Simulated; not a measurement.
The reference is LiCl in the rock salt structure (space group Fm-3m, No. 225).

```
LiCl
1.0
    0.00000     2.53210     2.53210
    2.53210     0.00000     2.53210
    2.53210     2.53210     0.00000
Li Cl
1 1
Direct
  0.00000   0.00000   0.00000
  0.50000   0.50000   0.50000
```

Cartesian axes are those of the cell as printed.

All numbers come from plane-wave PAW DFT at the PBEsol level (unnamed code 420 eV), without spin-orbit coupling.

Modification: an isotropic linear strain of −2.50 %, atoms relaxed at fixed cell.

Predict the stress tensor and what it implies for the stiffness.

Stress of the strained cell less that of the base (GPa, compression positive):
```
   3.14    0.00    0.00
   0.00    3.14    0.00
   0.00    0.00    3.14
```

Then B = −ΔP/(ΔV/V₀) with ΔV/V₀ = -0.0731 gives secant stiffness values (nonlinear terms included at this strain): B ≈ 43 GPa.

As a check, the harmonic strain energy −½ V₀ Δσ:ε is 12 meV/atom; the computed energy rise is 11 meV/atom.

No phonon test of stability was made.
